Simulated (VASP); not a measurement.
# TiN: stress against strain

TiN (rock salt, Fm-3m, 9.528 Å³/atom and stress up to 0.02 GPa in the relaxed cell, cube axes along x, y and z) under an equal strain ε along x and y, with z held. r2SCAN in VASP (plane waves, PAW), 600 eV, 18×18×18 Γ-centred mesh, Methfessel-Paxton smearing 0.10 eV; ions are relaxed, or left where forces stay under 0.02 eV/Å, within the symmetry of each cell. Stress is positive for a compressed cell.

Here s stands for strain and y for stress xx.

| strain (%) | stress xx (GPa) |
|---|---|
| -1.50 | 12.28 |
| -1.00 | 7.95 |
| -0.50 | 3.87 |
| 0.00 | 0.02 |
| 0.50 | -3.58 |
| 1.00 | -6.98 |
| 1.50 | -10.16 |
| 3.00 | ? |

Problem. Fit y against s with a straight line, and predict the withheld value at s = 3.00.

Solution. Means: s 0, y 0.486. About the means, the sum of products is -52.315 and the sum of squares of s is 7.0000; the slope is their ratio. Least squares gives y = 0.486 - 7.4736·s. Residuals (row less fit): 0.584, -0.010, -0.353, -0.466, -0.329, 0.008, 0.564; standard error 0.471 (degrees of freedom: 5). The slope gives the elastic constants C11 + C12 = about 750 GPa. At the withheld row, y = 0.486 - 7.4736 × 3.0 = -21.935 GPa. The calculation gives -18.50 GPa, 3.435 GPa above the prediction (11.2 % of the range of y in the table). The row lies outside the fitted rows, so this is an extrapolation. From the scatter of the fitted rows alone, a prediction at this place has a standard error of 0.734 GPa, so the miss is 4.7 times that.

A polynomial of degree 2 through the 12 other runs of the series gives -18.24 there, so most of the miss is curvature that the fit leaves out. In a metal these values are sensitive to mesh and smearing; energies are taken to zero smearing, stresses follow the free energy. The runs aren't spin-polarised. For TiN: the electron count is odd and the run is not spin-polarised, which forces a metal. Rows are the converged runs of the series near zero and its far end, less any whose ions stayed unrelaxed beside relaxed ones; series whose fitted rows scatter by over a few per cent of the range, as at a crossing or softening among them, aren't shown in this form. Most that stay on the fit to the last digits aren't either.
